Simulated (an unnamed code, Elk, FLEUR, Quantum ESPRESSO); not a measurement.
**Cr3Fe (Fm-3m, 4 atoms in the cell) computed with different codes at matched settings**

Self-consistent single point.

```
CELL_PARAMETERS angstrom
      0.00000     2.85276     2.85276
      2.85276     0.00000     2.85276
      2.85276     2.85276     0.00000
ATOMIC_POSITIONS crystal
  Cr 0.75000 0.75000 0.75000
  Cr 0.25000 0.25000 0.25000
  Cr 0.50000 0.50000 0.50000
  Fe 0.00000 0.00000 0.00000
```
Moments meant for the start (each program seeds them in its own way; μB, in the order of the atoms Cr Cr Cr Fe): 3.0 3.0 0.0 4.0.

Shared settings, as the unnamed code writes them: kpoints.mp_grid.grid = 8 8 8; scf.occupations.method = gaussian; scf.occupations.width = 0.136 eV. Potentials and cutoffs stand in the table.

| code | model | size of the net moment (μB/atom) | cutoff |
|---|---|---|---|
| Quantum ESPRESSO | PBEsol, SSSP 1.1.2 efficiency (PBE) pseudopotentials | 0.51 | 75 Ry |
| unnamed code | PBEsol, PAW files made with PBE | 0.51 | 420 eV |
| FLEUR | PBEsol, all-electron FLAPW (FLEUR), scalar-relativistic valence | 0.51 | Kmax 3.6 1/bohr |
| Elk | PBEsol, all-electron FP-LAPW, Elk's shipped species files, LAPW+lo basis | 0.50 | rgkmax 8 |

On the unnamed code's run: most of the moment sits on Fe (1.66 μB), with 0.19 μB parallel to it on each of the first two Cr atoms and almost none on the third. All programs started from parallel moments; antiparallel starts are not compared here.

The spread over the programs that give each value: size of the net moment within 0.01 μB/atom.

FLEUR and Elk treat all electrons, but the usual bases taken here (sphere radii, linearisation, local orbitals, empty states) were not tested for convergence, so the values are no reference for the others.

The starting cell comes from a database of computed structures (which also holds hypothetical and non-ambient phases and stackings), without a prior relaxation at this level.

Left out of this page: GPAW (failed or unconverged).

Keys are those of the unnamed code.
